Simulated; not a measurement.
Checking a run of the unnamed code on Al2Pt (Fm-3m, 3 atoms in the cell). The aim is a self-consistent single point with DFT, PBE, plane waves, PAW files.

Cell that was meant: a = 4.2250 Å, b = 4.2250 Å, c = 4.2250 Å, α = 60.00°, β = 60.00°, γ = 60.00°.

Part of the input:

Unnamed-code input:
```yaml
    - { symbol: Al, position: [0.250000, 0.250000, 0.250000] }
    - { symbol: Al, position: [0.750000, 0.750000, 0.750000] }
    - { symbol: Pt, position: [0.000000, 0.000000, 0.000000] }
basis:
  ecutwfc: 125.0 eV
kpoints:
  mp_grid:
    grid: [13, 13, 13]
```

The program printed (abridged):

```
   [... lines left out ...]
Symmetry: 48 space group operations
Space group: Fm-3m (ITA 225), of the structure as read, at distance tolerance 3.8e-5 Å
k-points: 84 of 2197
Initial density: superposition of atomic densities (chi_scale 0.1, normalization cell, long waves kept (reshape's long-wave potential 0.00 eV rms))
Initial wavefunctions: pseudopotential atomic-orbital guess
Eigensolver: davidson
Functional: x = pbe(κ = 0.804, μ = 0.2195149727645171), c = pbe(β = 0.06672455060314922)
SCF iter   1: F=—  HF=-13544.553961 eV  |F-HF|=—  |Δ(HF+E_count)|=         —  Δρ=4.05e-1  dr2=1.12e2  ethr=3.10e-3  ⟨swp⟩=5.1  Hψ=6124  notcnv=0
all-band conjugate gradients solve this SCF's bands
preconditioner: auto → Kerker (q_TF=auto, 2.388 Å⁻¹)
SCF iter   2: F=—  HF=-13509.107386 eV  |F-HF|=—  |Δ(HF+E_count)|=    3.54e1  S|Δr|=    0.00e0  Δρ=1.99e-1  dr2=1.66e1  ethr=3.10e-3  ⟨swp⟩=3.3  Hψ=4165  notcnv=0  defer=22
   [... lines left out ...]
SCF iter   7: F=—  HF=-13500.407857 eV  |F-HF|=—  |Δ(HF+E_count)|=   1.42e-3  S|Δr|=    0.00e0  Δρ=5.60e-5  dr2=2.31e-6  ethr=1.88e-7  ⟨swp⟩=2.0  Hψ=2079  notcnv=0  defer=30
SCF iter   8: F=—  HF=-13500.407859 eV  |F-HF|=—  |Δ(HF+E_count)|=   1.76e-6  S|Δr|=    0.00e0  Δρ=2.07e-5  dr2=4.81e-7  ethr=9.64e-9  ⟨swp⟩=2.0  Hψ=1882  notcnv=0  defer=30
SCF iter   9: F=-13500.407859 eV  HF=-13500.407859 eV  |F-HF|=5.60e-8  |Δ(HF+E_count)|=   3.39e-7  S|Δr|=    0.00e0  Δρ=9.58e-6  dr2=9.66e-8  ethr=4.17e-10  ⟨swp⟩=6.4  Hψ=6187  notcnv=0
SCF 1 converged in 9 iterations: F = -13500.407859 eV  dr2 = 9.66e-8
Stability not checked (fill_not_monotonic)
Free energy (F): -13500.407859 eV
Internal energy: -13500.406864 eV  (E = F + TS)
E sigma→0 (E₀):  -13500.407527 eV
Entropy (-TS):   -0.000995 eV (-0.332 meV/atom)
Fermi energy:    12.283471 eV
--- Forces (eV/Å), atoms counted from 1 ---
  atom   1  Al     0.00000000     0.00000000     0.00000000
   [... zero for the other atoms too ...]
--- Stress (GPa, compression-positive) ---
       24.487468      -0.000000      -0.000000
        0.000000      24.487468      -0.000000
       -0.000000      -0.000000      24.487468
  P = ⅓ Tr σ = 24.4875 GPa (244.875 kbar)
  The stress holds the Pulay correction. Without it, at fixed plane waves, as pw.x and ABINIT print it: P = -720.3932 GPa
```

Question: Is this run sound? If not, what is wrong?

Answer: The run is not sound. The fault is a basis or grid far too coarse for these potentials. The error of an incomplete plane-wave basis or grid does not cancel at such settings. To fix it, restore the cutoff that the potentials need and check convergence. The run converged in 9 iterations without an error; against the sound input the free energy rises by 34.0 eV/atom and the pressure goes from -1.90 to 24.49 GPa. At a fixed set of plane waves, without the program's Pulay estimate, the pressure is -720.39 GPa against -1.94 GPa.

An input that runs soundly differs in these lines (not the only fix; some lines may just follow from the change or write a value another way):
```diff
-basis:
-  ecutwfc: 125.0 eV
```

With that input, the run converged in 8 iterations: free energy E − TS (on the zero of these files) -13602.3657 eV; Fermi level (on the code's own zero) 10.89 eV; pressure -1.90 GPa (DFT, PBE, plane waves, PAW files).

On the sound input: the starting cell comes from a database of computed structures (which also holds hypothetical and non-ambient phases and stackings), without a prior relaxation at this level. Its lattice was rescaled by a random factor within 2.5 % of one. Spin polarisation is off. The unnamed code's pressure includes its estimate of the finite-basis (Pulay) stress.
